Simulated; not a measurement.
# Report: wurtzite ZnS (P6_3mc), hydrostatic pressure

Cell and atoms are relaxed with PBEsol to each stress (compression positive); bands and masses by r2SCAN with spin-orbit coupling, rigid bands (plane waves, PAW).

```cif
data_S2Zn2
_chemical_formula_sum 'Zn2 S2'
_space_group_name_H-M_alt 'P 1'
_space_group_IT_number 1
_cell_length_a 3.78213
_cell_length_b 3.78213
_cell_length_c 6.20780
_cell_angle_alpha 90.000
_cell_angle_beta 90.000
_cell_angle_gamma 120.000
loop_
_space_group_symop_operation_xyz
  'x, y, z'
loop_
_atom_site_label
_atom_site_type_symbol
_atom_site_fract_x
_atom_site_fract_y
_atom_site_fract_z
_atom_site_occupancy
Zn1 Zn 0.33333 0.66667 0.00042 1
Zn2 Zn 0.66667 0.33333 0.50042 1
S1 S 0.33333 0.66667 0.37458 1
S2 S 0.66667 0.33333 0.87458 1
```

```csv
stress (GPa),ln(V/V₀) (%),gap (eV),mean mₑ*
-3.00,4.19,2.655,0.20
-2.00,2.70,2.723,0.21
-1.00,1.30,2.789,0.21
0,0,2.848,0.21
1.00,-1.25,2.909,0.21
2.00,-2.42,2.962,0.21
4.00,-4.61,3.066,0.22
6.00,-6.61,3.159,0.22
```

 Masses are conductivity masses at 300 K in electron masses, harmonic means over x, y and z.

Q: Estimate the bulk modulus from the two loads next to zero.

A: B ≈ −Δp/Δln V = 2.00 GPa/2.55 % = 78 GPa (PBEsol), a mean over this interval.

Q: How fast does the gap move on either side of zero load?

A: Under tension, (2.789 − 2.848) eV over -1.00 GPa = 59 meV/GPa, or about -4.5 eV per unit ln V; under compression, (2.909 − 2.848) eV over 1.00 GPa = 61 meV/GPa, or about -4.9 eV per unit ln V. The two slopes part by 2 meV/GPa; gaps are resolved to about 0.01 eV, which allows 20 meV/GPa, so these rows don't tell them apart.

Masses are those of dilute carriers in rigid bands with one relaxation time, without polarons. Third decimals of gaps are kept for the arithmetic. Every relaxation keeps the wurtzite phase (space group P6_3mc under this load), so a transition, a distortion that breaks the symmetry or fracture can't show.

ZnS (P6_3mc) is not the form stable at room temperature and pressure; it is a metastable, high-pressure, high- or low-temperature or hypothetical form.
